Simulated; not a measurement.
Start of a relaxation of antifluorite Mg2Si (1 1 1) on zinc-blende GaSb (1 1 1) (film strained to the substrate, started from cuts of the bulks and a machine-learned relaxation; slabs Ga4Sb4 and Mg6Si3, which can lie off the formulas), prepared with a machine-learned potential:

```yaml
crystal:
  lattice:
    - [4.39298, 0.00000, -0.00278]
    - [2.19649, 3.80443, -0.00065]
    - [0.71564, -1.26307, 26.22119]
  atoms:
    - { symbol: Ga, position: [0.76312, 0.12042, 0.04854] }
    - { symbol: Ga, position: [0.05946, 0.50118, 0.18618] }
    - { symbol: Ga, position: [0.34737, 0.87989, 0.32210] }
    - { symbol: Ga, position: [0.63596, 0.25680, 0.45806] }
    - { symbol: Sb, position: [0.09046, 0.46408, 0.08186] }
    - { symbol: Sb, position: [0.38180, 0.84557, 0.21920] }
    - { symbol: Sb, position: [0.66957, 0.22415, 0.35577] }
    - { symbol: Sb, position: [0.95940, 0.59793, 0.49272] }
    - { symbol: Mg, position: [0.96727, 0.53376, 0.59569] }
    - { symbol: Mg, position: [0.60973, 0.22521, 0.66836] }
    - { symbol: Mg, position: [0.25397, 0.91281, 0.73742] }
    - { symbol: Mg, position: [0.89621, 0.60400, 0.81140] }
    - { symbol: Mg, position: [0.54100, 0.29516, 0.88116] }
    - { symbol: Mg, position: [0.18984, 0.98600, 0.95391] }
    - { symbol: Si, position: [0.28704, 0.88169, 0.63501] }
    - { symbol: Si, position: [0.57514, 0.25831, 0.77466] }
    - { symbol: Si, position: [0.86496, 0.63956, 0.91397] }
```

These are PBE (plane waves to 420 eV, PAW) values and carry that method's errors. Spin–orbit coupling is left out; the runs are not spin-polarised. Its k-point mesh 6×6×1, Fermi–Dirac width 0.05 eV.

Held fixed: cell quantities a, b, gamma; free forces relaxed under 0.04 eV/Å.

Question: What does it relax into, and how much energy is released?

Answer: The energy falls by 0.689 eV, and the end has space group P1.

```yaml
crystal:
  lattice:
    - [4.39254, -0.00072, -0.06257]
    - [2.19558, 3.80297, -0.12305]
    - [0.35879, -1.90040, 26.04137]
  atoms:
    - { symbol: Ga, position: [0.79991, 0.89195, 0.03107] }
    - { symbol: Ga, position: [0.08987, 0.32293, 0.17760] }
    - { symbol: Ga, position: [0.37636, 0.75024, 0.31543] }
    - { symbol: Ga, position: [0.66303, 0.17548, 0.45392] }
    - { symbol: Sb, position: [0.11987, 0.25289, 0.07166] }
    - { symbol: Sb, position: [0.41257, 0.67850, 0.21036] }
    - { symbol: Sb, position: [0.69848, 0.10620, 0.34910] }
    - { symbol: Sb, position: [0.98493, 0.53134, 0.48819] }
    - { symbol: Mg, position: [0.94481, 0.60099, 0.59803] }
    - { symbol: Mg, position: [0.58665, 0.31693, 0.67280] }
    - { symbol: Mg, position: [0.22839, 0.03265, 0.74458] }
    - { symbol: Mg, position: [0.87118, 0.74759, 0.81719] }
    - { symbol: Mg, position: [0.51347, 0.46269, 0.88968] }
    - { symbol: Mg, position: [0.15697, 0.17676, 0.95980] }
    - { symbol: Si, position: [0.26415, 0.96225, 0.64074] }
    - { symbol: Si, position: [0.54822, 0.39353, 0.78575] }
    - { symbol: Si, position: [0.83347, 0.82358, 0.93009] }
```
